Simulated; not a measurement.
Base system: C in the diamond structure (space group Fd-3m, No. 227).

```xyz
2
Lattice="0.0000 1.7858 1.7858 1.7858 0.0000 1.7858 1.7858 1.7858 0.0000" Properties=species:S:1:pos:R:3 pbc="T T T"
C      0.0000     0.0000     0.0000
C      0.8929     0.8929     0.8929
```

Cartesian axes are those of the cell as printed.

All numbers come from PBE (plane waves to 420 eV, PAW, no SOC).

Strains are applied to the cell and any free atomic positions relax; under biaxial strain the out-of-plane vector relaxes too.

One change was made to it. Results:

```json
[
 {"quantity": "band gap", "base": "4.13 eV", "after": "4.01 eV"},
 {"quantity": "energy relative to the base (free energy F)", "base": "0 meV/atom", "after": "+4.2 meV/atom"}
]
```

Name the change that was made.
A. biaxial strain +2.50 %, plane normal [001], relaxed out of plane
B. biaxial strain −1.00 %, plane normal [001], relaxed out of plane
C. biaxial strain −0.50 %, plane normal [001], relaxed out of plane

B, biaxial strain −1.00 %, plane normal [001], relaxed out of plane. For comparison, the band gap in the other runs: biaxial strain −0.50 %, plane normal [001], relaxed out of plane gives 4.07 eV; biaxial strain +2.50 %, plane normal [001], relaxed out of plane gives 3.29 eV.

No phonon test of stability was made.

The program is a quantum-chemistry and plane-wave code.
